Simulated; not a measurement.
**fcc Ni, ferromagnetic (0 0 1) on silicon (0 0 1) (film strained to the substrate, faces as cut; started ferromagnetic)**

A periodic stack without vacuum, fcc Ni, ferromagnetic (0 0 1) on silicon (0 0 1) (film strained to the substrate, faces as cut; started ferromagnetic): substrate slab Si24, film Ni30, surface cells [[0, -1], [2, 1]] and [[-3, -1], [-1, -2]], film strained by -1.7 and -1.7 %, faces Si/Si and Ni/Ni as cut (like faces can put a slab off its formula).

The start was prepared with a machine-learned potential, and the result is one local minimum, with the in-plane cell held and forces under 0.04 eV/Å; the film can end far from its bulk form.

Computed with PBE (plane waves to 420 eV, PAW). Spin–orbit coupling is left out; PBE gaps are too small against experiment. Its k-point mesh 5×5×1, Fermi–Dirac width 0.05 eV.

```
Item                                                                                        Value
--------------------------------------------------------------------------------  ---------------
interface area                                                                            29.9 Å²
period                                                                                    26.52 Å
gaps between the outermost planes at the two interfaces                           1.37 and 1.33 Å
Ni–Si contacts across the interfaces within 1.22 times the sum of covalent radii  22, mean 2.33 Å
hole barrier (PBE)                                                                        0.15 eV
electron barrier (PBE)                                                                    0.46 eV
```

```
Ni5Si4
1.0
    5.46992    -0.00012    -0.04678
   -0.00021     5.46967    -0.07841
   -0.02430     1.17998    26.50552
Si Ni
24 30
Direct
  0.97817   0.96465   0.05399
  0.47963   0.45993   0.09688
  0.35627   0.25742   0.02606
  0.59496   0.68220   0.02595
  0.48352   0.94860   0.17583
  0.98232   0.44522   0.17707
  0.76686   0.17278   0.12412
  0.19394   0.73651   0.12475
  0.98954   0.92784   0.27764
  0.48606   0.43552   0.28186
  0.24464   0.19680   0.22844
  0.72580   0.68194   0.22784
  0.49682   0.92735   0.38270
  0.98830   0.40540   0.38296
  0.74375   0.17145   0.32936
  0.23629   0.67682   0.33312
  0.02292   0.85897   0.48600
  0.47268   0.44247   0.48687
  0.24656   0.15954   0.43661
  0.74313   0.65813   0.43242
  0.47750   0.02507   0.57867
  0.03156   0.24552   0.57867
  0.75056   0.14649   0.51611
  0.25019   0.64016   0.55946
  0.26024   0.61743   0.70146
  0.86062   0.81540   0.70156
  0.06268   0.21873   0.70167
  0.65976   0.41902   0.70150
  0.45793   0.01574   0.70164
  0.35878   0.33240   0.63048
  0.95697   0.54064   0.63216
  0.15516   0.92297   0.63031
  0.75726   0.12684   0.63707
  0.55701   0.71441   0.63228
  0.26695   0.59830   0.83641
  0.86650   0.79660   0.83620
  0.06644   0.19855   0.83619
  0.66622   0.39667   0.83644
  0.46649   0.99757   0.83631
  0.36467   0.30707   0.76896
  0.96412   0.50732   0.76885
  0.16231   0.90825   0.76886
  0.76323   0.10720   0.76897
  0.56276   0.70720   0.76891
  0.27274   0.57777   0.97034
  0.89337   0.77802   0.97571
  0.05325   0.17647   0.97567
  0.67290   0.37780   0.97034
  0.47272   0.97771   0.97165
  0.36719   0.28514   0.90367
  0.96972   0.48772   0.90424
  0.16712   0.88808   0.90352
  0.77237   0.08727   0.90357
  0.57214   0.69006   0.90362
```
Starting moments (μB, in the order of the record's atoms Si Si Si Si Si Si Si Si Si Si Si Si Si Si Si Si Si Si Si Si Si Si Si Si Ni Ni Ni Ni Ni Ni Ni Ni Ni Ni Ni Ni Ni Ni Ni Ni Ni Ni Ni Ni Ni Ni Ni Ni Ni Ni Ni Ni Ni Ni): 0.0 0.0 0.0 0.0 0.0 0.0 0.0 0.0 0.0 0.0 0.0 0.0 0.0 0.0 0.0 0.0 0.0 0.0 0.0 0.0 0.0 0.0 0.0 0.0 0.7 0.7 0.7 0.7 0.7 0.7 0.7 0.7 0.7 0.7 0.7 0.7 0.7 0.7 0.7 0.7 0.7 0.7 0.7 0.7 0.7 0.7 0.7 0.7 0.7 0.7 0.7 0.7 0.7 0.7.
